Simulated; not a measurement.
SiS₂ (I-42d, No. 122, 6 atoms in the cell; start mp-7583; a measured phase of this formula has another space group) was calculated with PBE0 (PAW).

Numerical settings: plane-wave cutoff 460 eV, 6×6×6 k mesh, Fermi–Dirac smearing 0.01 eV, scalar-relativistic PAW data made under PBE.

Cell (relaxed with PBEsol):

```cif
data_S8Si4
_chemical_formula_sum 'Si4 S8'
_space_group_name_H-M_alt 'I-42d'
_space_group_IT_number 122
_space_group_name_Hall 'I -4 2bw'
_cell_length_a 5.50267
_cell_length_b 5.50267
_cell_length_c 8.60392
_cell_angle_alpha 90.000
_cell_angle_beta 90.000
_cell_angle_gamma 90.000
loop_
_atom_site_label
_atom_site_type_symbol
_atom_site_symmetry_multiplicity
_atom_site_Wyckoff_symbol
_atom_site_fract_x
_atom_site_fract_y
_atom_site_fract_z
_atom_site_occupancy
Si1 Si 4 a 0.00000 0.00000 0.00000 1
S1 S 8 d 0.25000 0.27485 0.37500 1
```
(The calculation used a cell of 6 atoms; values per cell refer to that cell.)

Problem. Give the computed band gap and smallest direct gap on the k points sampled.

Solution. 
- band gap = 4.76 eV (on the SCF k mesh) (indirect)
- smallest direct gap on the k points sampled = 4.83 eV

Note: cell and atoms aren't relaxed at this level (largest force component 0.26 eV/Å).

The computed numbers hold no vibrational or temperature effects.

A start named mp-… is a Materials Project structure, which need not be a measured phase.
